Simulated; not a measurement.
A 112-atom cell of N on the O site in Ta2O5 (C2/c), charge +1, off equilibrium (a step of a relaxation). All values below come from PBE, PAW (plane waves to 420 eV). 2×2×2 shifted k-points, spin-polarised from a moment of 2 μB. The relaxation began from the geometry relaxed at the charge before, with small random moves.

```
112
Lattice="12.923 0.000 0.163 0.000 9.852 0.000 -2.681 0.000 10.861" Properties=species:S:1:pos:R:3 pbc="T T T"
Ta     1.544     1.243     1.478
Ta     0.799     3.702     4.206
Ta     3.692     1.253     4.042
Ta     4.340     3.696     1.314
Ta     7.269     1.237     4.283
Ta     7.918     3.702     1.559
Ta    10.720     1.212     1.371
Ta    10.109     3.719     4.123
N     -0.344     0.531     1.370
O     -1.002     4.360     4.042
O      0.122     2.213     5.354
O      0.831     2.690     2.643
O      1.829     0.304     3.443
O      2.459     4.577     0.722
O      3.380     2.136     2.084
O      2.658     2.793     4.783
O      4.993     0.238     0.150
O      4.327     4.697     2.866
O      5.478     1.929     4.174
O      6.128     3.015     1.437
O      7.259     0.240     2.726
O      6.590     4.674     5.447
O      8.877     2.149     0.776
O      8.272     2.794     3.519
O      9.111     0.332     4.874
O      9.781     4.598     2.151
O     10.753     2.196     2.947
O     11.436     2.696     0.241
Ta     0.118     1.210     6.910
Ta    -0.528     3.741     9.604
Ta     2.295     1.233     9.457
Ta     2.987     3.672     6.748
Ta     5.869     1.255     9.698
Ta     6.580     3.669     6.996
Ta     9.450     1.214     6.831
Ta     8.771     3.705     9.540
O     -1.680     0.535     6.790
O     -2.350     4.365     9.524
O     -1.208     2.201    10.788
O     -0.549     2.717     8.072
O      0.455     0.344     8.865
O      1.130     4.588     6.146
O      1.966     2.128     7.495
O      1.279     2.787    10.226
O      3.662     0.244     5.587
O      2.981     4.680     8.296
O      4.088     1.933     9.566
O      4.781     2.998     6.870
O      5.913     0.248     8.150
O      5.244     4.702    10.870
O      7.597     2.125     6.246
O      6.921     2.791     8.957
O      7.758     0.344    10.300
O      8.438     4.582     7.593
O      9.442     2.204     8.393
O     10.117     2.712     5.668
Ta     1.454     6.144     1.482
Ta     0.791     8.666     4.183
Ta     3.654     6.174     4.039
Ta     4.339     8.588     1.323
Ta     7.237     6.178     4.291
Ta     7.918     8.596     1.555
Ta    10.797     6.144     1.388
Ta    10.106     8.613     4.116
O     -0.336     5.455     1.349
O     -0.994     9.325     4.026
O      0.109     7.144     5.349
O      0.789     7.625     2.633
O      1.809     5.242     3.438
O      2.494     9.506     0.715
O      3.309     7.055     2.069
O      2.641     7.724     4.785
O      4.997     5.186     0.140
O      4.322     9.603     2.870
O      5.450     6.858     4.162
O      6.126     7.909     1.446
O      7.256     5.186     2.734
O      6.596     9.599     5.442
O      8.934     7.050     0.812
O      8.264     7.726     3.542
O      9.112     5.265     4.873
O      9.746     9.499     2.160
O     10.788     7.157     2.941
O     11.465     7.634     0.235
Ta     0.119     6.151     6.890
Ta    -0.543     8.627     9.631
Ta     2.330     6.185     9.450
Ta     2.988     8.599     6.739
Ta     5.910     6.183     9.698
Ta     6.575     8.599     6.996
Ta     9.444     6.135     6.846
Ta     8.780     8.651     9.540
O     -1.679     5.467     6.790
O     -2.351     9.320     9.531
O     -1.211     7.155    10.793
O     -0.544     7.637     8.072
O      0.458     5.278     8.866
O      1.122     9.515     6.148
O      1.969     7.053     7.498
O      1.304     7.720    10.219
O      3.651     5.170     5.584
O      2.971     9.601     8.292
O      4.122     6.869     9.578
O      4.782     7.922     6.866
O      5.921     5.173     8.156
O      5.234     9.601    10.864
O      7.604     7.054     6.247
O      6.927     7.732     8.948
O      7.767     5.254    10.302
O      8.436     9.521     7.604
O      9.454     7.139     8.393
O     10.115     7.633     5.668
```

Which atoms (counted from 1) feel the largest forces, and how much energy is released by the end of this relaxation?


```
atom     Fx     Fy     Fz  size (eV/Å)
----  -----  -----  -----  -----------
Ta7   -1.64   0.47   0.08         1.71
Ta1    1.33   0.02   0.31         1.37
Ta58   0.08  -0.54   0.04         0.54
O82    0.30   0.38  -0.24         0.54
O15   -0.44  -0.26  -0.03         0.51
```
Relaxation lowers the energy by 0.29 eV.
